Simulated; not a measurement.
System: interstitial B in 2H silicon carbide (charge state +3). Computed with PBE, PAW (plane waves to 420 eV).

Cell of 72 host sites held at the relaxed PBE lattice; the Γ point alone; Fermi-Dirac width 0.01 eV, spin-restricted; finite-size errors left in. Static, classical nuclei. The host's phase is taken as given; its stability against other phases was not computed. The charge state is imposed; whether it is stable for some Fermi level was not computed. Sites that were not tried may lie lower. The start lies 0.47 eV above the lowest site run (PBE).

Barriers: single points on a 2×2×2 k-point mesh shifted by half a step along c at the bands' geometries (they differ from the bands' own by up to 0.27 eV, and are uncertain by about as much).

The step: a concerted move, in which B travels most; the atom moves 1.21 Å along (0.39, 0.00, 0.00) of the unit cell; the moving atom starts with neighbours 2 C at 1.59, C at 1.62; Si at 1.97, 2 Si at 2.09 Å and ends with 2 C at 1.59, C at 1.62; Si at 1.97, 2 Si at 2.09 Å.

Predict the migration barrier of this step from PBE, PAW.

0.33 eV, the same both ways. At the saddle the moving atom has neighbours C at 1.56, C at 1.78, 2 C at 1.92; Si at 1.89, Si at 2.17 Å. The saddle point's order was not checked, and it lies on a symmetry element of the cell, where a band can be held.
